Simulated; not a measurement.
**Short convergence ladders for TiSi2 (C2, 6 atoms in the cell)**

```
TiSi2
1.0
    0.00000     4.12987     4.27569
    2.39668     0.00000     4.27569
    2.39668     4.12987     0.00000
Ti Si
2 4
Cartesian
  2.39668   4.12987   4.32569
  3.59502   6.19480   6.41353
  2.39668   6.91695   4.27569
  2.39668   1.34279   4.27569
  1.19834   3.40772   2.13784
  1.19834   0.72215   2.13784
```

Base method: PBE (plane waves, PAW).

Base settings: basis.ecutwfc = 420 eV; kpoints.mp_grid.grid = 7 7 7; hamiltonian.xc = pbe; hamiltonian.pseudopotentials = {kind: paw} (the program's default PAW files); scf.occupations.method = gaussian; scf.occupations.width = 0.1 eV.

The count of work is k-points × plane waves × bands × iterations; it is no time. Core times come from one kind of shared machine, to one figure; runs under 30 s give none.

**The k-point mesh**

The second cell is the first with its lattice scaled by 0.98.

Only quantities that move along the ladder and can be compared are tabulated.

| kpoints.mp_grid.grid | free energy less the last step's (meV/atom) | energy of the compressed cell less the first (meV/atom) | pressure (GPa) | largest difference of a force vector from the last step's (eV/Å) | count of work / last | core time / last (rough) |
|---|---|---|---|---|---|---|
| 2 2 2 | 0.40 | 20.77 | -0.67 | 0.620 | 0.012 | – |
| 3 3 3 | 21.40 | 31.57 | 1.24 | 0.100 | 0.017 | – |
| 4 4 4 | -9.22 | 28.42 | 0.69 | 0.067 | 0.040 | – |
| 6 6 6 | -3.80 | 29.09 | 0.81 | 0.042 | 0.11 | – |
| 7 7 7 | 1.93 | 29.08 | 0.81 | 0.011 | 0.17 | – |
| 9 9 9 | 0.31 | 29.10 | 0.81 | 0.006 | 0.34 | 0.3 |
| 11 11 11 | 0.19 | 29.22 | 0.84 | 0.009 | 0.62 | 0.6 |
| 13 13 13 | 0.00 | 29.24 | 0.84 | 0.000 | 1.0 | 1 |

Coarsest kpoints.mp_grid.grid that holds the forces within 0.02 eV/Å of the last step, with all finer ones: 7 7 7, at 0.17 of the last step's count of work; the step before is off by 0.042 eV/Å.

Coarsest kpoints.mp_grid.grid that holds the pressure within 1 GPa of the last step, with all finer ones: 3 3 3, at 0.017 of the last step's count of work; the step before is off by 1.5 GPa.

Coarsest kpoints.mp_grid.grid that holds the energy of the compressed cell less the first within 0.5 meV/atom of the last step, with all finer ones: 6 6 6, at 0.11 of the last step's count of work; the step before is off by 0.83 meV/atom.

The energy difference between the two cells stays within 1 meV/atom of the last step's from 4 4 4 on, the total only from 9 9 9 on: much of the error is common to both cells and cancels.

**The k-point mesh at a smearing width of 0.05 eV**

In this ladder: scf.occupations.width = 0.05 eV.

The second cell is the first with its lattice scaled by 0.98.

Only quantities that move along the ladder and can be compared are tabulated.

| kpoints.mp_grid.grid | free energy less the last step's (meV/atom) | energy of the compressed cell less the first (meV/atom) | pressure (GPa) | largest difference of a force vector from the last step's (eV/Å) | count of work / last | core time / last (rough) |
|---|---|---|---|---|---|---|
| 3 3 3 | 22.72 | 31.53 | 1.24 | 0.103 | 0.0077 | – |
| 4 4 4 | -9.48 | 28.33 | 0.67 | 0.062 | 0.021 | – |
| 5 5 5 | 4.39 | 29.19 | 0.83 | 0.068 | 0.030 | – |
| 6 6 6 | -4.00 | 29.00 | 0.79 | 0.040 | 0.052 | – |
| 7 7 7 | 1.87 | 29.04 | 0.80 | 0.014 | 0.077 | – |
| 10 10 10 | -0.37 | 29.25 | 0.84 | 0.010 | 0.22 | 0.2 |
| 12 12 12 | -0.20 | 29.15 | 0.83 | 0.007 | 0.36 | 0.4 |
| 17 17 17 | 0.00 | 29.21 | 0.83 | 0.000 | 1.0 | 1 |

Coarsest kpoints.mp_grid.grid that holds the pressure within 0.05 GPa of the last step, with all finer ones: 5 5 5, at 0.030 of the last step's count of work; the step before is off by 0.16 GPa.

Coarsest kpoints.mp_grid.grid that holds the free energy within 1 meV/atom of the last step, with all finer ones: 10 10 10, at 0.22 of the last step's count of work and about 0.2 of the last step's time; the step before is off by 1.9 meV/atom.

Coarsest kpoints.mp_grid.grid that holds the energy of the compressed cell less the first within 0.5 meV/atom of the last step, with all finer ones: 5 5 5, at 0.030 of the last step's count of work; the step before is off by 0.88 meV/atom.

The energy difference between the two cells stays within 1 meV/atom of the last step's from 4 4 4 on, the total only from 10 10 10 on: much of the error is common to both cells and cancels.

**The width of Gaussian smearing**

In this ladder: kpoints.mp_grid.grid = 12 12 12.

Narrow widths need finer meshes than wide ones, so the last steps can hold mesh noise.

Only quantities that move along the ladder and can be compared are tabulated; pressure and forces are left out, as mesh noise rules them at narrow widths.

```csv
scf.occupations.width,free energy less the last step's (meV/atom),energy extrapolated to zero width less the last step's (meV/atom),core time / last (rough)
1 eV,-98.50,11.04,1
0.5 eV,-21.79,0.18,1
0.3 eV,-7.33,-0.18,1
0.1 eV,0.00,0.00,1
```

Widest scf.occupations.width that holds the energy extrapolated to zero width within 1 meV/atom of the last step, with all finer ones: 0.5 eV; the step before is off by 11 meV/atom.

Widest scf.occupations.width that holds the free energy within 5 meV/atom: not settled: the last two steps still differ by 7.3 meV/atom, over half the tolerance, so the ladder does not show it.

The extrapolation to zero width removes most of the smearing's effect on the energy.

On the base run: the starting cell comes from a database of computed structures (which also holds hypothetical and non-ambient phases and stackings), without a prior relaxation at this level. Its lattice was rescaled by up to half a per cent. One atom was moved a little off its site on purpose. Spin polarisation is off. The program's pressure includes its estimate of the finite-basis (Pulay) stress.

Left out of this page: 2 runs of the series outside the window shown, repeating another row's setting, or not comparable.

Keys are those of the program.
